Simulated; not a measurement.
```xyz
11
Lattice="2.9023 0.0000 0.0000 -1.4511 2.5134 0.0000 0.0000 0.0000 28.2159" Properties=species:S:1:pos:R:3 pbc="T T T"
Ta     0.0000     0.0000    -0.0103
Ta     0.0000     1.6756     2.5490
Ta     0.0000     0.0000     5.1151
Ta     0.0000     1.6756     7.6860
Ta     0.0000     0.0000    10.2574
Ta     0.0000     1.6756    12.8284
Ta     0.0000     0.0000    15.3997
Ta     0.0000     1.6756    17.9706
Ta     0.0000     0.0000    20.5368
Ta     0.0000     1.6756    23.0960
Ta     0.0000     3.3512    25.6508
```

Method: PBE (plane waves to 420 eV, PAW). Scalar-relativistic, without spin–orbit coupling; the runs are not spin-polarised. Its k-point mesh 27×27×4, Fermi–Dirac width 0.1 eV.

**Question.** This stack holds a planar fault. Which, and at what energy?

**Answer.** 1 × E fault in 2H of Ta (in a parent form that need not be the stable one), layers chhhhhhhhcc; about -190 mJ/m² each.
